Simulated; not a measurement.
The parent structure is Mg$_{2}$Sn (space group Fm-3m, No. 225).

```xyz
3
Lattice="0.0000 3.3730 3.3730 3.3730 0.0000 3.3730 3.3730 3.3730 0.0000" Properties=species:S:1:pos:R:3 pbc="T T T"
Sn     0.0000     0.0000     0.0000
Mg     1.6865     1.6865     1.6865
Mg     5.0595     5.0595     5.0595
```

Computed with PBEsol, PAW, 420 eV (no spin-orbit coupling).

For the base:

The lattice parameter a comes out as 6.746 Å. The band gap is zero.

Now apply this change: full substitution Mg → Be; the structure is relaxed again.

Tabulated Pauling electronegativity and covalent radius: Mg 1.31, 1.41 Å; Be 1.57, 0.96 Å.

Task: How does this affect the lattice parameter a?

Result: The lattice parameter a falls by 0.985 Å, from 6.746 Å to 5.761 Å.

Task: Predict the new band gap.

Result: The band gap is still zero.

Stability against distortions was not tested. As relaxed here, Be2Sn is a hypothetical phase, not in the database extracts checked.
